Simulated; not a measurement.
**In3Co: response to strain**

The reference is In$_{3}$Co (space group P4_2/mnm, No. 136; a = 6.766 Å, c = 7.010 Å; non-magnetic). Axes: x, y, z lie along a, b, c of the conventional cell.

Strains are applied to the cell and any free atomic positions relax; under biaxial strain the out-of-plane vector relaxes too.

All numbers come from PBEsol, no spin-orbit coupling.

Notes on the quantities. energy relative to the base: free energy F; pressure: mean of the normal stresses, compression positive.

| change | energy relative to the base | pressure | largest internal atomic displacement |
|---|---|---|---|
| base | 0 meV/atom | 0.0 GPa | – |
| biaxial strain +0.85 %, plane normal [001], relaxed out of plane | +1.4 meV/atom | -0.9 GPa | – |
| isotropic strain −2.18 % | +25 meV/atom | 6.8 GPa | 0.026 Å |
| isotropic strain +1.66 % | +13 meV/atom | -3.8 GPa | 0.021 Å |
| uniaxial strain ε_yy = +5.70 % | +28 meV/atom | -4.1 GPa | 0.035 Å |

Without a gap, meshes like the base's 6×6×6 leave anisotropic stresses uncertain by several tenths of a GPa, and small strain energies with them. Whether these cells are dynamically stable was not tested. Seeded moments were not kept for the base. The final runs are not spin-polarised.
